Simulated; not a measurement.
Structure of amorphous gallium oxide (Ga24O35) (periodic cell): The frame is taken from the quench, at a set temperature of 300 K (mean kinetic temperature of the stretch 307 K), run with the CHGNet potential and a short-range wall. O atoms were pushed apart under 1.9 Å during the dynamics, to hinder bonds among them. The volume is set by the preparation, not predicted. It is a model cell: composition and starting density were chosen by hand, and all elements were melted together. Formal charges leave 2 electrons over. The stretch lasted under a few ps.

```yaml
crystal:
  lattice:
    - [9.21649, 0.00000, 0.00000]
    - [0.00000, 9.21649, 0.00000]
    - [0.00000, 0.00000, 9.21649]
  atoms:
    - { symbol: Ga, position: [0.30966, 0.34838, 0.16470] }
    - { symbol: Ga, position: [0.33225, 0.88181, 0.81821] }
    - { symbol: Ga, position: [0.15522, 0.52894, 0.73396] }
    - { symbol: Ga, position: [0.48583, 0.67259, 0.05057] }
    - { symbol: Ga, position: [0.13016, 0.09202, 0.61830] }
    - { symbol: Ga, position: [0.38873, 0.35563, 0.52456] }
    - { symbol: Ga, position: [0.77609, 0.61952, 0.24975] }
    - { symbol: Ga, position: [0.13261, 0.75814, 0.54311] }
    - { symbol: Ga, position: [0.66694, 0.51965, 0.56497] }
    - { symbol: Ga, position: [0.85583, 0.25693, 0.72460] }
    - { symbol: Ga, position: [0.83900, 0.00727, 0.95652] }
    - { symbol: Ga, position: [0.07059, 0.40345, 0.40682] }
    - { symbol: Ga, position: [0.67890, 0.91244, 0.26727] }
    - { symbol: Ga, position: [0.53627, 0.12307, 0.67674] }
    - { symbol: Ga, position: [0.33745, 0.02113, 0.38549] }
    - { symbol: Ga, position: [0.17777, 0.08678, 0.03760] }
    - { symbol: Ga, position: [0.97550, 0.37212, 0.05288] }
    - { symbol: Ga, position: [0.97014, 0.98000, 0.29918] }
    - { symbol: Ga, position: [0.75690, 0.28590, 0.31352] }
    - { symbol: Ga, position: [0.80471, 0.87109, 0.66088] }
    - { symbol: Ga, position: [0.46801, 0.42985, 0.87245] }
    - { symbol: Ga, position: [0.47890, 0.77305, 0.51981] }
    - { symbol: Ga, position: [0.81176, 0.58519, 0.88239] }
    - { symbol: Ga, position: [0.54548, 0.14474, 0.06398] }
    - { symbol: O, position: [0.60546, 0.71747, 0.20567] }
    - { symbol: O, position: [0.32394, 0.42232, 0.72136] }
    - { symbol: O, position: [0.17031, 0.28441, 0.04043] }
    - { symbol: O, position: [0.02296, 0.26927, 0.61104] }
    - { symbol: O, position: [0.76862, 0.44206, 0.71109] }
    - { symbol: O, position: [0.19877, 0.04211, 0.83766] }
    - { symbol: O, position: [0.52369, 0.93104, 0.38240] }
    - { symbol: O, position: [0.75297, 0.48720, 0.39413] }
    - { symbol: O, position: [0.07688, 0.55829, 0.53663] }
    - { symbol: O, position: [0.86413, 0.79409, 0.29450] }
    - { symbol: O, position: [0.74546, 0.06827, 0.69583] }
    - { symbol: O, position: [0.00832, 0.92215, 0.58812] }
    - { symbol: O, position: [0.00843, 0.49023, 0.86357] }
    - { symbol: O, position: [0.87792, 0.21875, 0.93073] }
    - { symbol: O, position: [0.36429, 0.12817, 0.16102] }
    - { symbol: O, position: [0.83998, 0.81498, 0.85869] }
    - { symbol: O, position: [0.46870, 0.91779, 0.67808] }
    - { symbol: O, position: [0.95682, 0.33716, 0.26104] }
    - { symbol: O, position: [0.47345, 0.57102, 0.51867] }
    - { symbol: O, position: [0.59356, 0.59539, 0.89267] }
    - { symbol: O, position: [0.20250, 0.72200, 0.73678] }
    - { symbol: O, position: [0.33010, 0.14280, 0.55877] }
    - { symbol: O, position: [0.61750, 0.28656, 0.17602] }
    - { symbol: O, position: [0.26883, 0.36833, 0.36082] }
    - { symbol: O, position: [0.79749, 0.08458, 0.32920] }
    - { symbol: O, position: [0.68839, 0.73836, 0.56638] }
    - { symbol: O, position: [0.13680, 0.07460, 0.37964] }
    - { symbol: O, position: [0.00451, 0.00245, 0.09081] }
    - { symbol: O, position: [0.83149, 0.52562, 0.08044] }
    - { symbol: O, position: [0.38362, 0.83293, 0.99668] }
    - { symbol: O, position: [0.51656, 0.22055, 0.86692] }
    - { symbol: O, position: [0.66707, 0.99357, 0.06419] }
    - { symbol: O, position: [0.57332, 0.26818, 0.53535] }
    - { symbol: O, position: [0.28697, 0.82041, 0.44560] }
    - { symbol: O, position: [0.38315, 0.48689, 0.05591] }
```

Calculation: PBE, scalar-relativistic without spin-orbit coupling (plane waves to 420 eV, PAW). Sampling: the zone centre alone; Fermi-Dirac width 0.02 eV; no spin polarisation.

Q: What static pressure (without the ions' kinetic part) does the frame have on this sampling and cutoff?

A: -1.06 GPa

Q: Which atoms bear the largest forces, and how large is the r.m.s. force component?

A: Ga1 (2.39 eV/Å along [0.25, -0.76, 0.61]), O27 (2.26 eV/Å along [-0.78, 0.63, -0.05]), O59 (2.10 eV/Å along [0.40, 0.76, -0.52]), O32 (2.06 eV/Å along [0.40, -0.78, -0.48]), Ga12 (1.80 eV/Å along [-0.02, -0.43, 0.90]), Ga9 (1.78 eV/Å along [-0.69, 0.73, 0.06]), Ga2 (1.78 eV/Å along [-0.91, -0.35, -0.20]), O34 (1.69 eV/Å along [0.20, 0.97, 0.13]). The r.m.s. component is 0.67 eV/Å.
